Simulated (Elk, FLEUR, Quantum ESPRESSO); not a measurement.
## Dy (P6_3/mmc, 2 atoms in the cell) computed with different codes at matched settings

Self-consistent single point.

```yaml
crystal:
  lattice:
    - [3.57873, 0.00000, 0.00000]
    - [-1.78937, 3.09927, 0.00000]
    - [0.00000, 0.00000, 5.48164]
  atoms:
    - { symbol: Dy, position: [0.33333, 0.66667, 0.25000], spin: 5.0 }
    - { symbol: Dy, position: [0.66667, 0.33333, 0.75000], spin: 5.0 }
```
(The spins are starting values, not results.)

Shared settings, as Quantum ESPRESSO writes them: occupations = smearing; smearing = gauss; degauss = 0.0073499 Ry; nspin = 2; K_POINTS = automatic 5 5 3 0 0 0. Potentials and cutoffs stand in the table.

| code | model | size of the net moment (μB/atom) | cutoff |
|---|---|---|---|
| Elk | PBE, all-electron FP-LAPW, Elk's shipped species files, APW+lo basis with extra local orbitals | 4.89 | rgkmax 7.5 |
| FLEUR | PBE, all-electron FLAPW (FLEUR), scalar-relativistic valence | 4.51 | Kmax 3.8 1/bohr |
| Quantum ESPRESSO | PBE, SSSP 1.1.2 efficiency (PBE) pseudopotentials | 4.00 | 50 Ry |

Quantum ESPRESSO's moment is an artefact of too few bands. Its run had 24 bands per spin for the cell's 40 valence electrons, so the net moment could not exceed 4.00 μB/atom, and it sits at that ceiling. More bands (`nbnd`) are needed before it can be compared with the others. Elk and FLEUR differ too, which can mean other magnetic states.

On Elk's run: spin-orbit coupling is off. The magnetic order is the one reached from the typed start; others were not searched systematically. With U or open f shells several self-consistent states can exist. The f electrons are in the valence without U or exact exchange, which can misplace them near the Fermi level. Spin-orbit terms, which matter for f shells, are left out.

Elk and FLEUR treat all electrons, but the usual bases taken here (sphere radii, linearisation, local orbitals, empty states) were not tested for convergence, so the values are no reference for the others.

The starting cell comes from a database of computed structures (which also holds hypothetical and non-ambient phases and stackings), without a prior relaxation at this level. Its lattice was rescaled by a random factor within 2.5 % of one.

Left out of this page: unnamed code (with a known weakness of the program).
